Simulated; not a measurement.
CsCl-type CsCl, relaxed (plane waves) with several semilocal functionals. Each gives its own volume and its own elastic constant C11:

```tsv
level	V0 (Å³/atom)	elastic constant C11 (GPa)	ln V0	ln C11
LDA	31.279	44.39	3.4429	3.7930
r²SCAN	35.480	37.01	3.5690	3.6112
PBE	37.194	32.36	3.6161	3.4769
```

Problem. Fit a straight line to ln C11 against ln V0. What does it predict for PBEsol, whose volume is 33.663 Å³/atom?

Solution. With x = ln V0 and y = ln C11: means 3.54267 and 3.62703; Σ(Δx Δy) = -0.02800, Σ(Δx²) = 0.01604, so the slope is -1.75. At x = 3.5164 the line gives y = 3.62703 + (-1.75) × (3.5164 − 3.54267) = 3.6730, or 39.37 GPa. The run with PBEsol gives 37.54 GPa, -4.6 % from the line. The rows used scatter about it by up to 3.1 %, while the largest value lies 37 % above the smallest.

Measured: 36.4 GPa (measured, temperature not stated, no zero-point or thermal correction; as tabulated in Liu et al. (2023), arXiv:2002.00005).

The program's density-functional and Hartree–Fock values are scalar-relativistic unless marked +SOC, with PAW data made under PBE.

The program is a quantum-chemistry and plane-wave code.
